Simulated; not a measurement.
For L1₀ (CuAu-type) FePd, PBE (PAW) gives:

| Property | Result |
|---|---|
| equilibrium lattice constant a (two-atom tetragonal cell) | 2.711 Å |
| c axis length | 3.771 Å |
| bulk modulus | 166 GPa |
| cohesive energy | 4.37 eV/atom |
| formation enthalpy | -0.056 eV/atom |
| magnetic moment on the Fe site | 3.00 μB |

Question: What does r²SCAN (plane waves, PAW) give for the same quantities?

Answer: 
- lattice constant a: 2.707 Å (falls by 0.1 %)
- lattice parameter c: 3.739 Å (shrinks by 0.8 %)
- bulk modulus: 176 GPa (increases by 6.0 %)
- cohesive energy: 4.50 eV/atom (goes up by 0.13 eV/atom)
- formation enthalpy: -0.124 eV/atom (moves by -0.068 eV/atom)
- magnetic moment on the Fe site: 3.27 μB (increases by 0.27 μB)

Changes are worked out from the printed values.

Unless a cell is named, each level is at its own relaxed cell (PBE 13.86, r²SCAN 13.70 Å³/atom).

Spin-polarised runs: PBE (parallel moments), r²SCAN (parallel moments).

The program's density-functional and Hartree–Fock values are scalar-relativistic unless marked +SOC, with PAW data made under PBE.
